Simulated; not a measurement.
Adsorption energy and surface dipole of O on the 1x1 (001) surface of tetragonal MoSi2 (cut with top plane Si), one in a 1x1 cell, started at the site 'bridge Si-Si (span 3.2 Å)', worked from the runs' numbers; total energies count from the potentials' own zero.

Host crystal: tetragonal MoSi2, a metal or without a clear band gap (PBE).

Method: PBE (plane waves to 420 eV, PAW).

Model: 7-atom slab, 6.3 Å thick at the start under the adsorbate (thin: gaps and levels are the slab's own), 10x10x1 mesh, Fermi-Dirac 0.1 eV, dipole correction, 3 atoms held, the rest relaxed; symmetry of the start imposed; no spin, no spin-orbit, no U, no dispersion correction. At the end it is bonded to 2 Si. In PBE it is, or lies within 0.03 eV of, the lowest of the starts that converged.

| quantity | value |
|---|---|
| slab with the adsorbate | -13022.853 eV |
| clean slab, same cell and mesh | -12455.318 eV |
| reference, ½ O2(g) | -564.968 eV |
| area of the cell | 10.35 Å² |
| change of the step from the bottom to the top vacuum level | 0.789 eV |

### Question
What is the adsorption energy against this reference?

### Answer
E(slab + adsorbate) − E(slab) − E(reference) = -2.57 eV, so in this state the adsorbate is more stable than in the reference, at a coverage of 9.66 a nm².

### Question
What dipole does adsorption add to the slab along the outward normal (Helmholtz relation, ε₀ = 0.005526 e/(V·Å))?

### Answer
p = −ε₀·A·ΔV = -0.045 e·Å = -0.22 D; its negative end points to the vacuum, which raises the vacuum level.
